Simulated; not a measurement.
The reference is BaTiO3 in the cubic perovskite structure (space group Pm-3m, No. 221; a = 4.0192 Å).

Method: PBE, spin-orbit coupling left out.

For the base:

| Property | Result |
|---|---|
| Gap between the host's bands | 1.78 eV |
| Gap character | indirect, R → Γ |

The change: hole doping at 2.0×10^22 cm⁻³ (1.30 per cell), with a uniform compensating background at fixed cell and a 300 K Fermi–Dirac width.

### Question
How does this affect the gap between the host's bands?

### Answer
The gap between the host's bands goes up by 0.50 eV to 2.28 eV.

### Question
What happens to the Fermi level from band edge?

### Answer
The Fermi level relative to the doped band's edge (positive inside the band; to 0.05 eV) comes out as +0.35 eV.

### Question
What happens to the gap character?

### Answer
The gap character stays indirect, R → Γ.

Charged cell with a jellium background: band edges are those of the host's band count, and energies are not comparable with the neutral cell. No symmetry-breaking start was tried, so stability is untested. No spin polarisation for BaTiO3.
